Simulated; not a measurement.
# Several settings converged on BiOF (P4/nmm, 6 atoms in the cell)

```xyz
6
Lattice="3.7547 0.0000 0.0000 0.0000 3.7547 0.0000 0.0000 0.0000 6.2125" Properties=species:S:1:pos:R:3 pbc="T T T"
Bi     0.0000     1.8773     4.9106
Bi     1.8773     0.0000     1.3019
O      0.0000     0.0000     0.0000
O      1.8773     1.8773     0.0000
F      1.8773     0.0000     4.0393
F      0.0000     1.8773     2.1732
```

Base method: LDA (PW92), default PAW files made with PBE (plane waves).

Base settings: basis.ecutwfc = 420 eV; kpoints.mp_grid.grid = 7 7 4; hamiltonian.xc = lda; hamiltonian.pseudopotentials = {kind: paw} (the program's default PAW files); scf.occupations.method = fixed.

The count of work is k-points × plane waves × bands × iterations; it is no time. Core times come from one kind of shared machine, to one figure; runs under 30 s give none.

**The force threshold of a relaxation**

On BiOF (P4mm, 6 atoms in the cell): one atom moved by 0.15 angstrom.

In this ladder: relax = atoms.

The mesh stays at the base's, so the ladder's end is converged at best in this setting alone.

Only quantities that move along the ladder and can be compared are tabulated.

| relax.f_tol | largest force left (eV/Å) | relaxation steps | core time / last (rough) |
|---|---|---|---|
| 0.2 eV/Å | 0.0153 | 4 | – |
| 0.05 eV/Å | 0.0152 | 5 | 0.5 |
| 0.02 eV/Å | 0.0145 | 5 | 0.7 |
| 0.001 eV/Å | 0.0004 | 8 | 1 |

Coarsest relax.f_tol in the table that leaves no force above 0.01 eV/Å: 0.001 eV/Å. The force left is to be compared with zero, and a run may end well below its threshold, as the first two rows do.

**The size of the supercell around a displaced atom**

On BiOF (P4/nmm, 6 atoms in the cell), and larger cells.

In this ladder: scf.occupations.method = fermi_dirac; scf.occupations.width = 0.05 eV.

Steps: 1 x 1 x 1 supercell, one F atom moved by 0.02 angstrom along z; 2 x 1 x 1 supercell, one F atom moved by 0.02 angstrom along z; and so on, with the mesh thinned in proportion.

Only quantities that move along the ladder and can be compared are tabulated.

```tsv
atoms	largest change of a force by the displacement (eV/Å)	count of work / last
6	0.0516	0.039
12	0.0517	0.19
48	0.0565	1.0
```

Smallest size that holds the largest change of a force by the displacement within 0.002 eV/Å: not settled: the last two steps still differ by 0.0048 eV/Å, over half the tolerance, so the ladder does not show it.

On the base run: the starting cell comes from a database of computed structures (which also holds hypothetical and non-ambient phases and stackings), without a prior relaxation at this level. Its lattice was rescaled by up to half a per cent. In the base run, with a pressure of about -6 GPa the cell is away from its equilibrium volume at this level.

Left out of this page: 1 run of the series stopped by limits of time or memory.

Keys are those of the program.
